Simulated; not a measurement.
Base system: AlCr2C (space group P6_3/mmc, No. 194; a = 2.8119 Å, c = 12.5996 Å; non-magnetic). Axes: x lies along a and z along c of the hexagonal cell.

All numbers come from PBEsol, no spin-orbit coupling, earlier PAW set.

Strains are applied to the cell and any free atomic positions relax; under biaxial strain the out-of-plane vector relaxes too; under stress the whole cell relaxes.

One change was made to it. Results:

| quantity | base | after |
|---|---|---|
| shortest interatomic distance | 1.941 Å | 1.941 Å |
| band gap | zero | zero |

Task: Which of these changes matches the shifts?
A. uniaxial stress, 0.5 GPa tension along z
B. uniaxial stress, 8 GPa tension along x
C. uniaxial strain ε_yy = −2.09 %
D. biaxial strain −1.73 %, plane normal [001], relaxed out of plane

Result: A, uniaxial stress, 0.5 GPa tension along z. For comparison, the shortest interatomic distance in the other runs: biaxial strain −1.73 %, plane normal [001], relaxed out of plane gives 1.930 Å; uniaxial stress, 8 GPa tension along x gives 1.932 Å; uniaxial strain ε_yy = −2.09 % gives 1.921 Å.

Without a gap, meshes like the base's 19×19×4 leave anisotropic stresses uncertain by several tenths of a GPa, and small strain energies with them. Stability under load was not tested beyond the relaxation. Starting moments died away, wholly or in part, for the base; another magnetic solution may exist. The final runs are not spin-polarised.
